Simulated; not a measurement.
Starting geometry of a relaxation of a model of amorphous Si30N40Mo, as a relaxation without the moments of this run left it. It is a model cell: composition and starting density were chosen by hand, and all elements were melted together. Formal charges leave 6 electrons over.

```
CELL_PARAMETERS angstrom
      9.04218     0.03478    -0.40769
      0.03478     9.55509     0.09298
     -0.40769     0.09298     9.34472
ATOMIC_POSITIONS crystal
  Si 0.01540 0.43035 0.35679
  Si 0.94987 0.17659 0.40509
  Si 0.93767 0.81055 0.98815
  Si 0.94346 0.91879 0.41217
  Si 0.43238 0.47599 0.59317
  Si 0.28466 0.76089 0.05249
  Si 0.60573 0.52775 0.90454
  Si 0.94452 0.50146 0.87491
  Si 0.62356 0.21389 0.44287
  Si 0.65746 0.78209 0.11564
  Si 0.43295 0.23054 0.69331
  Si 0.89099 0.38928 0.56650
  Si 0.13712 0.33873 0.68708
  Si 0.12357 0.74754 0.77914
  Si 0.23772 0.72036 0.47285
  Si 0.44133 0.96673 0.57155
  Si 0.14895 0.05699 0.65762
  Si 0.98760 0.25790 0.08457
  Si 0.95481 0.67813 0.52147
  Si 0.72299 0.92715 0.62325
  Si 0.47297 0.73011 0.81044
  Si 0.21603 0.45759 0.12970
  Si 0.51219 0.34603 0.18120
  Si 0.63497 0.00593 0.86596
  Si 0.01535 0.68778 0.21276
  Si 0.42653 0.91931 0.28603
  Si 0.27422 0.10730 0.16533
  Si 0.47058 0.60325 0.29288
  Si 0.72638 0.08778 0.16286
  Si 0.68242 0.28935 0.92796
  N  0.55140 0.77325 0.26553
  N  0.34377 0.86637 0.44966
  N  0.13365 0.67729 0.61421
  N  0.80427 0.24291 0.50385
  N  0.51650 0.31380 0.55243
  N  0.10020 0.11278 0.07309
  N  0.10505 0.76629 0.08652
  N  0.09359 0.18563 0.76135
  N  0.76554 0.44126 0.86739
  N  0.31922 0.37790 0.70634
  N  0.09824 0.92403 0.76643
  N  0.05535 0.04189 0.49026
  N  0.88216 0.53095 0.44467
  N  0.34413 0.60072 0.13429
  N  0.36711 0.58929 0.45149
  N  0.85253 0.03215 0.29717
  N  0.84138 0.72783 0.13302
  N  0.96313 0.29021 0.25884
  N  0.99078 0.44716 0.71482
  N  0.57768 0.46298 0.29999
  N  0.29892 0.73947 0.86829
  N  0.64679 0.95784 0.04810
  N  0.55432 0.38829 0.00740
  N  0.83800 0.82281 0.53323
  N  0.04876 0.76778 0.37763
  N  0.51985 0.57774 0.73026
  N  0.06910 0.32459 0.50415
  N  0.31897 0.30057 0.16679
  N  0.60139 0.03409 0.50989
  N  0.81203 0.18759 0.02638
  N  0.54519 0.88052 0.72537
  N  0.05781 0.41275 0.00872
  N  0.96548 0.68105 0.85261
  N  0.11116 0.53576 0.26009
  N  0.33970 0.92714 0.11660
  N  0.60585 0.19328 0.25071
  N  0.59146 0.69490 0.96324
  N  0.56514 0.17327 0.83009
  N  0.33380 0.08667 0.63885
  N  0.79519 0.99983 0.77805
  Mo 0.98632 0.04079 0.89161
```

Computed with PBE, scalar-relativistic without spin-orbit coupling (plane waves to 420 eV, PAW). Sampling: the zone centre alone; Fermi-Dirac width 0.01 eV; collinear spin, started from moments on atoms (at the end a net moment of 0.0 μB, with unpaired spins of both signs, a broken-symmetry state; no other order was tried). The cell may change its shape at fixed volume.

Cut-offs for bonds: Si-Si 2.60 Å, Si-N 2.12 Å, Si-Mo 2.74 Å, N-N 1.70 Å, N-Mo 2.48 Å, Mo-Mo 3.04 Å. Two cations that share two anions don't count as bonded, nor two that share one unless they lie closer than Si-Si 2.38 Å, Si-Mo 2.66 Å, Mo-Mo 2.95 Å.

Problem. What does the relaxation do?

Solution. The energy falls by 0 meV/atom in 5 steps, and the largest force component goes from 0.31 to 0.024 eV/Å. The run converged. Stress components of up to 5.9 GPa stay. Mean coordination at one set of cut-offs (metal atoms count anions alone where O, N, F or Cl are present): Si 3.97 to 3.97, N 3.05 to 3.05, Mo 4.00 to 4.00.

Problem. Which 6 atoms move most, and how (Å, apart from the cell's own change and a common shift)?

Solution. 
```json
[
 {"atom": "N36", "dx": "0.00", "dy": "0.02", "dz": "0.02"},
 {"atom": "Si18", "dx": "0.00", "dy": "0.01", "dz": "0.02"},
 {"atom": "N70", "dx": "-0.01", "dy": "-0.02", "dz": "0.00"},
 {"atom": "N48", "dx": "-0.01", "dy": "0.01", "dz": "0.01"},
 {"atom": "Mo71", "dx": "0.01", "dy": "0.02", "dz": "0.01"},
 {"atom": "Si3", "dx": "0.01", "dy": "-0.01", "dz": "-0.01"}
]
```
